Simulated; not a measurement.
Consider C in the graphite type structure (space group P6_3/mmc, No. 194; layered, stacked along the Cartesian z axis).

```
CELL_PARAMETERS angstrom
      2.45536     0.00000     0.00000
     -1.22768     2.12640     0.00000
      0.00000     0.00000     6.67065
ATOMIC_POSITIONS crystal
  C  0.00000 0.00000 0.25000
  C  0.00000 0.00000 0.75000
  C  0.33333 0.66667 0.25000
  C  0.66667 0.33333 0.75000
```

Computed with plane-wave PAW DFT at the r2SCAN+rVV10 level (unnamed code 500 eV), without spin-orbit coupling.

For the base:

| Property | Result |
|---|---|
| Volume per atom | 8.71 Å³ |

It is then changed as follows: the layers are restacked (one layer a cell, next layer not shifted, start P6/mmm; a/√3 is a third of the long diagonal of a hexagonal layer's cell, and shifts in brackets are in units of the in-plane vectors) and relaxed.

Starting cell:

```
CELL_PARAMETERS angstrom
     -1.22768    -2.12640     0.00000
     -1.22768     2.12640     0.00000
      0.00000     0.00000    -3.33532
ATOMIC_POSITIONS crystal
  C  0.00000 0.00000 0.00000
  C  0.33333 0.66667 0.00000
```

**Question.** Estimate the effect on the energy relative to the base and volume per atom.

**Answer.** The energy grows by 0.01 eV/atom (to 0.01 eV only: unlike meshes or grids); the volume per atom increases by 0.50 Å³ to 9.21 Å³.

Whether these cells are dynamically stable was not tested.
